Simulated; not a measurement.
Junctions of MgS and ZnSe (001), zinc blende type (MgS held in this type, which need not be the stable form), 6/6 superlattices on the lattice of Ge with an added in-plane strain; offsets are ZnSe less MgS, HSE06 edges on the PBE line-up. Strains without a usable line-up are left out.

Levels used, each named beside its values: PBE (plane waves to 420 eV, PAW); HSE06 (plane waves to 420 eV, PAW). Geometries and values that name no level are of the first. Scalar-relativistic, without spin–orbit coupling; PBE gaps are too small against experiment. HSE06 ran on meshes of its own (5×5×4); its edges and gaps are taken over the mesh and over extra points off it, mostly where PBE has its edges.

```csv
lattice,added strain (%),valence offset (eV)
Ge,-3,1.50
Ge,-2,1.46
Ge,-1,withheld
Ge,0,1.35
Ge,1,1.31
Ge,2,1.27
```

Fit y = a + b x to the rows shown by least squares, with x the second column and y the third, and predict the withheld row.

The fit gives a = 1.359 and b = -0.0473, with a root-mean-square miss of 0.006 on the rows shown. At x = -1 it predicts 1.41; the run gives 1.40, a miss of +0.01.
